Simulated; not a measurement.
# Pressure series in Cd

Start from Cd in the hcp (Mg type) structure (space group P6_3/mmc, No. 194; a = 3.0159 Å, c = 5.8216 Å).

Cell and atoms are relaxed at each pressure.

Calculations: PBE, PAW, 420 eV (without spin-orbit coupling), earlier PAW set.

```tsv
pressure (GPa)	volume per atom (Å³/atom)
-2	24.438
-1	23.588
0	22.929
0.7	22.534
1.5	22.087
3	?
5	20.775
7.5	20.099
10	19.537
```

**Question.** Fit the third-order Birch–Murnaghan form P(V) = (3B₀/2)[(V₀/V)^(7/3) − (V₀/V)^(5/3)]·[1 + (3/4)(B₀′ − 4)((V₀/V)^(2/3) − 1)] (squares taken in P) to the rows shown and predict the withheld row.

**Answer.** Least squares on the printed values gives V₀ = 22.905 Å³/atom, B₀ = 37.6 GPa, B₀′ = 6.5; this predicts 21.472 Å³/atom, and the run gives 21.438 Å³/atom, 0.034 lower.

Load acts through the strain it causes; cell and atoms are relaxed under it. Stability against distortions was not tested. No other phases were tried under pressure.
